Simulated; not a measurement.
## TiB2: tensor shear ε_yz = +0.79 %

The parent structure is TiB2 (space group P6/mmm, No. 191; a = 3.032 Å, c = 3.224 Å; relaxed with 0.1 eV smearing). Axes: x lies along a and z along c of the hexagonal cell.

The change: a pure shear with ε_yz = ε_zy = 0.0079, atoms relaxed at fixed cell.

Level of theory: PBE, no spin-orbit coupling, earlier PAW set. Γ-centred 22×22×18 mesh, Fermi–Dirac width 0.1 eV.

* **Volume per atom**: 8.56 Å³ (base 8.56 Å³)
* **Space group**: C2/m (No. 12) (base P6/mmm (No. 191))
* **Shortest interatomic distance**: 1.751 Å (base 1.751 Å)
* **Energy relative to the base (free energy F)**: +1.7 meV/atom
* **Band gap**: zero (base zero)
* **Stress (xx, yy, zz, yz, xz, xy; compression positive)**: (0.0, 0.1, 0.1, -4.1, 0.0, 0.0) GPa

The cells carry an imposed strain or load. Whether these cells are dynamically stable was not tested. The final runs are not spin-polarised.
